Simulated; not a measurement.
## Worked example: self-consistent single point of FeNi2S4 (Fd-3m, 14 atoms in the cell) in the unnamed code

Level of theory: PBEsol, default PAW files made with PBE (plane waves; the unnamed code).

Input as run:

Unnamed-code input:
```yaml
# Fe(NiS2)2
crystal:
  lattice:
    - [0.000000, 4.732500, 4.732500]
    - [4.732500, 0.000000, 4.732500]
    - [4.732500, 4.732500, 0.000000]
  atoms:
    - { symbol: Fe, position: [0.750000, 0.750000, 0.750000], spin: 4.0 }
    - { symbol: Fe, position: [0.500000, 0.500000, 0.500000], spin: 4.0 }
    - { symbol: Ni, position: [0.125000, 0.125000, 0.125000], spin: 2.0 }
    - { symbol: Ni, position: [0.625000, 0.125000, 0.125000], spin: 2.0 }
    - { symbol: Ni, position: [0.125000, 0.125000, 0.625000], spin: 2.0 }
    - { symbol: Ni, position: [0.125000, 0.625000, 0.125000], spin: 2.0 }
    - { symbol: S, position: [0.884000, 0.884000, 0.884000] }
    - { symbol: S, position: [0.902000, 0.366000, 0.366000] }
    - { symbol: S, position: [0.884000, 0.884000, 0.348000] }
    - { symbol: S, position: [0.366000, 0.902000, 0.366000] }
    - { symbol: S, position: [0.348000, 0.884000, 0.884000] }
    - { symbol: S, position: [0.366000, 0.366000, 0.366000] }
    - { symbol: S, position: [0.884000, 0.348000, 0.884000] }
    - { symbol: S, position: [0.366000, 0.366000, 0.902000] }
basis:
  ecutwfc: 420.0
kpoints:
  mp_grid: { grid: [4, 4, 4] }
hamiltonian:
  xc: pbesol
  pseudopotentials: { kind: paw }
magnetization:
  spin_polarized: true
scf:
  occupations: { method: gaussian, width: 0.2 }
output:
  forces: true
  eigenvalues: true
  stress: true
```

The program printed (abridged):

```
WARN dft: RAYON_NUM_THREADS=1 ignored (pool sized by the plan → 1); use --threads N
Pseudopotentials: kind: paw
Pseudopotential: Fe, paw, valence charge 16
Pseudopotential: Ni, paw, valence charge 18
Pseudopotential: S, paw, valence charge 6
Crystal: 14 atoms, lattice volume = 211.983 Å³
Basis set: ecut = 420 eV, 4111 PW (Γ), exchange–correlation on 90×90×90 points (8 copies of the dense FFT grid, shifted against one another)
Bands: 101, of which v1, the nominal top of the filled ones, is band 76 counted from 1 (75 counted from 0)
Symmetry: 48 space group operations
Space group: Fd-3m (ITA 227), of the structure as read, at distance tolerance 6.0e-5 Å
Magnetic group: BNS 227.128 (UNI 1630), of the structure as read, at distance tolerance 6.0e-5 Å
k-points: 8 of 64
PAW frozen core: Fe, regenerated for the run's functional, and the local potential with it
PAW frozen core: Ni, regenerated for the run's functional, and the local potential with it
PAW frozen core: S, regenerated for the run's functional, and the local potential with it
Initial density: superposition of atomic densities (chi_scale 0.1, normalization cell, long waves kept (reshape's long-wave potential 0.08 eV rms))
Starting moments: Σ|m| = 16 μB on 6 of 14 sites
Initial wavefunctions: pseudopotential atomic-orbital guess
Eigensolver: davidson
Functional: x = pbesol(κ = 0.804, μ = 0.12345679012345678), c = pbesol(β = 0.046)
SCF iter   1: F=—  HF=-39205.522889 eV  |F-HF|=—  |Δ(HF+E_count)|=         —  Δρ=1.89e-1 (↑1.89e-1 ↓1.24e-1)  dr2=4.76e1  dr2_m=3.98e1  M=3.832 μB ∫|m|=4.834 μB  β_m=0.30  ethr=3.10e-3  ⟨swp⟩=7.8  Hψ=6677  notcnv=0  defer=7
Mixer restart at iter 1: flushing history
all-band conjugate gradients solve this SCF's bands
preconditioner: auto → Kerker (q_TF=auto, 2.581 Å⁻¹)
spin=Collinear: Kerker preconditioning applied to the charge; magnetization (m = ρ↑ − ρ↓) channel mixes plain (no charge-response kernel on spin).
SCF iter   2: F=—  HF=-39200.029720 eV  |F-HF|=—  |Δ(HF+E_count)|=    5.49e0  Δρ=1.25e-1 (↑9.78e-2 ↓1.25e-1)  dr2=5.92e0  dr2_m=2.31e1  M=3.374 μB ∫|m|=4.872 μB  β_m=0.48  ethr=3.10e-3  ⟨swp⟩=3.2  Hψ=3321  notcnv=0  defer=223
   [... lines left out ...]
SCF iter  14: F=—  HF=-39203.195780 eV  |F-HF|=—  |Δ(HF+E_count)|=   8.53e-8  Δρ=7.40e-6 (↑7.40e-6 ↓6.64e-6)  dr2=2.83e-7  dr2_m=1.44e-9  M=2.591 μB ∫|m|=6.084 μB  β_m=0.94  ethr=1.67e-10  ⟨swp⟩=2.0  Hψ=2675  notcnv=0  defer=232
SCF iter  15: F=—  HF=-39203.195780 eV  |F-HF|=—  |Δ(HF+E_count)|=   3.49e-8  Δρ=1.41e-6 (↑1.36e-6 ↓1.41e-6)  dr2=1.14e-8  dr2_m=1.74e-11  M=2.591 μB ∫|m|=6.084 μB  β_m=0.93  ethr=1.67e-10  ⟨swp⟩=2.0  Hψ=1959  notcnv=0  defer=232
SCF iter  16: F=—  HF=-39203.195780 eV  |F-HF|=—  |Δ(HF+E_count)|=   1.02e-9  Δρ=1.26e-6 (↑7.22e-7 ↓1.26e-6)  dr2=9.89e-9  dr2_m=1.64e-10  M=2.591 μB ∫|m|=6.084 μB  β_m=0.88  ethr=7.53e-12  ⟨swp⟩=2.0  Hψ=2167  notcnv=0  defer=232
SCF iter  17: F=-39203.195780 eV  HF=-39203.195780 eV  |F-HF|=5.35e-8  |Δ(HF+E_count)|=   2.71e-9  Δρ=3.21e-6 (↑1.30e-6 ↓3.21e-6)  dr2=5.54e-8  dr2_m=1.84e-9  M=2.591 μB ∫|m|=6.084 μB  ethr=6.51e-12  ⟨swp⟩=8.8  Hψ=6267  notcnv=0
SCF 1 converged in 17 iterations: F = -39203.195780 eV  dr2 = 5.54e-8
WARN: the starting moments were not kept: 4 of 6 ended reversed and 2 kept their direction, counting a site from 0.1 μB …
SCF converged after 17 iterations
Magnetization: 2.5915 μB (77.2957 up, 74.7043 down)
Absolute magnetization: 6.0866 μB (∫|ρ↑−ρ↓|, with the PAW one-centre terms)
Spin contamination: 1.2346 ħ² per cell (⟨S²⟩ above its minimum at these occupations)
Per-site moments (μB) at R_I (Å): [(1.8938305934466975, 0.9061706608959191), (1.8938305934466952, 0.9061706608959191), (-0.30139819859603584, 0.9422506365589745), (-0.30139819859603517, 0.9422506365589745), (-0.30139819859603534, [...]
Free energy (F): -39203.195780 eV
Harris-Foulkes:  -39203.195780 eV  (|F-HF|=5.35e-8)
Internal energy: -39203.030309 eV  (E = F + TS)
E sigma→0 (E₀):  -39203.113045 eV
Entropy (-TS):   -0.165471 eV (-11.819 meV/atom)
Fermi energy:    10.725999 eV
--- Per-component energies (eV) ---
  E_band       = -2214.626733
  E_kinetic    = 2685.393580
  E_local      = -26091.898246  (includes V_loc(G=0)·N_el)
  E_nonlocal   = 3215.507389
  E_hartree    = 11069.703932
  E_xc         = -1340.364534
  E_vxc        = -1438.654583  (∫ρ·V_xc dr)
  E_paw        = -13720.964730  (= ΣΔE_a)
  E_vpaw       = -2724.391322  (= ΣTr[D̂ρ^β])
  E_aug_tail   = 0.003614  (compensation charges beyond the density's cutoff)
  E_ewald      = -15022.054468
  E_core_change = 1.643153  (= ΣΔE_core)
  E_smearing   = -0.165471  (= −TS)
  E_closure    = -0.000000  (closes the sum)
   [... lines left out ...]
  max |Σ_I F_I| component: 3.33e-16 eV/Å
--- Stress (GPa, compression-positive) ---
       -5.191652      -0.000000       0.000000
       -0.000000      -5.191652       0.000000
        0.000000       0.000000      -5.191652
  P = ⅓ Tr σ = -5.1917 GPa (-51.917 kbar)
  The stress holds the Pulay correction. Without it, at fixed plane waves, as pw.x and ABINIT print it: P = -5.2219 GPa
--- Band table (eV; the first three rows and the last of 16) ---
  k-point 0 ↑: bands = ["-92.5862", "-92.5859", "-92.5859", "-92.5859", "-77.1632", "-77.1631", "-53.1538", "-53.1538", "-53.1537", "-53.1537", "-53.1537", "-53.1520", "-53.1520", "-53.1520", "-53.1056", "-53.1004", "-53.1004", "-53.1004", [...]
  k-point 1 ↑: bands = ["-92.5862", "-92.5860", "-92.5859", "-92.5859", "-77.1632", "-77.1632", "-53.1538", "-53.1538", "-53.1537", "-53.1535", "-53.1535", "-53.1522", "-53.1522", "-53.1520", "-53.1050", "-53.1010", "-53.1004", "-53.1004", [...]
  k-point 2 ↑: bands = ["-92.5861", "-92.5860", "-92.5860", "-92.5860", "-77.1632", "-77.1632", "-53.1538", "-53.1538", "-53.1537", "-53.1531", "-53.1531", "-53.1527", "-53.1527", "-53.1520", "-53.1043", "-53.1017", "-53.1004", "-53.1004", [...]
  k-point 7 ↓: bands = ["-92.9829", "-92.9829", "-92.9828", "-92.9828", "-74.9419", "-74.9419", "-53.5380", "-53.5380", "-53.5376", "-53.5376", "-53.5371", "-53.5371", "-53.5367", "-53.5367", "-53.4895", "-53.4895", "-53.4871", "-53.4871", [...]
```

The run converged in 17 iterations.

The starting cell comes from a database of published, mostly measured structures (it also holds non-ambient and calculated ones), without a prior relaxation at this level. It is an ordered normal spinel with Fe on the tetrahedral sites and Ni on the octahedral ones; in the real mineral violarite, Fe sits mainly on octahedral sites, so the moments here are those of this idealised arrangement. The magnetic order is the one reached from the typed start; others were not searched systematically. The start was ferromagnetic, but the moments of all four Ni atoms reversed, so the run ended ferrimagnetic, with Ni opposed to Fe. With a pressure of about -5 GPa the cell is away from its equilibrium volume at this level. The unnamed code's pressure includes its estimate of the finite-basis (Pulay) stress.
